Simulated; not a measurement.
Cells marked so need not be the phases stable at ambient conditions, and some may be hypothetical.

By PBEsol, each system below comes out a metal.

G/A = (e²/h) × open channels of both spins per area, as a mean over 0.1 eV about the Fermi level, without spin-orbit coupling, for the cells as given.

A. CoPt (P4/mmm, 2 atoms a cell, 13.4 Å³ an atom, -7 GPa at this level), current normal to (100), imposed ferromagnetic order
B. NiAs (P6_3/mmc, NiAs type, not sure to be the ambient phase, 4 atoms a cell, 14.1 Å³ an atom, -2 GPa at this level), current normal to (001)
C. FePd$_{3}$ (Pm-3m, Cu3Au type, not sure to be the ambient phase, 4 atoms a cell, 14.4 Å³ an atom, -5 GPa at this level), current normal to (111), imposed ferromagnetic order

**Question.** Put the candidates in order of ballistic conductance per area, lowest first, for PBEsol.

**Answer.** C (0.59 × 10¹⁵ S/m²), B (0.98 × 10¹⁵ S/m²), A (1.3 × 10¹⁵ S/m²)
